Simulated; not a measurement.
A computed series for MgS: response to strain

Base system: MgS in the rock salt structure (space group Fm-3m, No. 225; a = 5.2051 Å). Axes: x, y, z lie along the cube axes.

Strains are applied to the cell and any free atomic positions relax; under biaxial strain the out-of-plane vector relaxes too.

Calculations: r2SCAN (PAW, no spin-orbit coupling), earlier PAW set.

| biaxial strain, plane normal [001], relaxed out of plane (%) | band gap (eV) |
|---|---|
| -4.72 | 3.33 |
| -4.53 | 3.33 |
| -2.2 | ? |
| 0 | 3.47 |

Task: Fit E_g = E₀ + Dε (ε in %) to the rows shown and predict the withheld row.

Result: Least squares on the printed values gives E₀ = 3.47 eV, D = 30.2 meV per % of strain (largest residual 0.00 eV); this predicts 3.40 eV, and the run gives 3.38 eV, 0.02 lower.

Stability against distortions was not tested.
